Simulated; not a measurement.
Band offsets of SrZrO3 less SrTiO3 at a (001) junction, both in the cubic perovskite type (SrZrO3 held in this type, which need not be the stable form; untilted and non-polar, as the cell's symmetry holds it, where a distortion can lie lower) on the lattice of KTaO3, plain interfaces, from a 4/4 superlattice relaxed at PBE. Every level ran on that geometry; hybrids on coarser meshes.

Methods: PBE (plane waves to 420 eV, PAW); HSE06 (plane waves to 420 eV, PAW). Geometries and values that name no level are of the first. No spin–orbit coupling; the runs are not spin-polarised; PBE gaps are too small against experiment. Its k-point mesh 6×6×1, Fermi–Dirac width 0.01 eV. HSE06 ran on meshes of its own (5×5×5, 4×4×1); its edges and gaps are taken over the mesh and over extra points off it, mostly where PBE has its edges.

| level | valence offset (eV) | conduction offset (eV) | alignment |
|---|---|---|---|
| PBE | -0.15 | – | – |
| HSE06 edges, PBE line-up | (withheld) | (withheld) | (withheld) |
| HSE06 | (withheld) | (withheld) | – |

Task: Some entries are withheld; supply them.

Result: 
- HSE06 edges, PBE line-up, valence offset (eV): -0.18
- HSE06 edges, PBE line-up, conduction offset (eV): +1.49
- HSE06 edges, PBE line-up, alignment: type I
- HSE06, valence offset (eV): -0.14
- HSE06, conduction offset (eV): +1.53

Against the last row, PBE's valence offset differs by -0.01 eV (PBE less that row).
